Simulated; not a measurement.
# Quick settings and what they miss: a (001) slab of Ta (cut from a parent of space group no. 229; 8 atoms in the cell)

Self-consistent single point.

```yaml
crystal:
  lattice:
    - [3.34197, 0.00000, 0.00000]
    - [0.00000, 3.34197, 0.00000]
    - [0.00000, 0.00000, 25.58450]
  atoms:
    - { symbol: Ta, position: [0.00000, 0.00000, 0.33829] }
    - { symbol: Ta, position: [0.50000, 0.50000, 0.27360] }
    - { symbol: Ta, position: [0.00000, 0.00000, 0.46766] }
    - { symbol: Ta, position: [0.50000, 0.50000, 0.40297] }
    - { symbol: Ta, position: [0.00000, 0.00000, 0.59703] }
    - { symbol: Ta, position: [0.50000, 0.50000, 0.53234] }
    - { symbol: Ta, position: [0.00000, 0.00000, 0.72640] }
    - { symbol: Ta, position: [0.50000, 0.50000, 0.66171] }
```

Computed with PBE (plane waves, PAW).

Base settings: basis.ecutwfc = 420 eV; kpoints.mp_grid.grid = 7 7 1; hamiltonian.xc = pbe; hamiltonian.pseudopotentials = {kind: paw} (the program's default PAW files); scf.occupations.method = gaussian; scf.occupations.width = 0.2 eV.

Tight run (finer mesh or higher cutoff; not a proven limit): basis.ecutwfc: 420 eV → 590 eV; kpoints.mp_grid.grid: 7 7 1 → 10 10 1; scf.convergence.dr2_threshold: default (1e-07 eV) → 1e-09 eV. It gave Fermi level (on the code's own zero) 7.71 eV; pressure averaged over the cell with its vacuum -4.49 GPa; largest force (vector length) 1.511 eV/Å.

Quick runs, as changes from the base:
- A: the base itself
- B: basis.ecutwfc: 420 eV → 335 eV; kpoints.mp_grid.grid: 7 7 1 → 2 2 1
- C: basis.ecutwfc: 420 eV → 250 eV; kpoints.mp_grid.grid: 7 7 1 → 1 1 1
- D: basis.ecutwfc: 420 eV → 210 eV; kpoints.mp_grid.grid: 7 7 1 → 8 8 1; scf.occupations.width: 0.2 eV → 0.5 eV
- E: kpoints.mp_grid.grid: 7 7 1 → 4 4 1
- F: basis.ecutwfc: 420 eV → 210 eV; kpoints.mp_grid.grid: 7 7 1 → 2 2 1; hamiltonian.xc: pbe → lda [LDA (PW92)]

Energies are extrapolated to zero smearing width, which holds to low order in the width alone.

Dashes: energy of F, another energy zero.

† marks runs with another functional, U, potentials or spin treatment: their distance from the tight run is not a convergence error alone.

The count of work is k-points × plane waves × bands × iterations; it is no time. 

The starting cell comes from a database of computed structures (which also holds hypothetical and non-ambient phases and stackings), without a prior relaxation at this level. The slab is cut from that crystal, and its faces are unrelaxed. Its lattice was rescaled in the plane by a random factor within 2.5 % of one. Spin polarisation is off. In the base run, forces exceed 1 eV/Å.

| run | energy less tight (meV/atom) | largest miss in a force vector (eV/Å) | count of work / tight |
|---|---|---|---|
| A | -2.5 | 0.020 | 0.26 |
| B | 295.3 | 0.946 | 0.059 |
| C | -424.4 | 3.957 | 0.028 |
| D | 837.5 | 0.186 | 0.12 |
| E | -33.4 | 0.167 | 0.16 |
| F† | – | 0.986 | 0.033 |

Among the runs at the tight run's level, the energy misses run from 2.5 to 837.5 meV/atom.

Keys are those of the program.
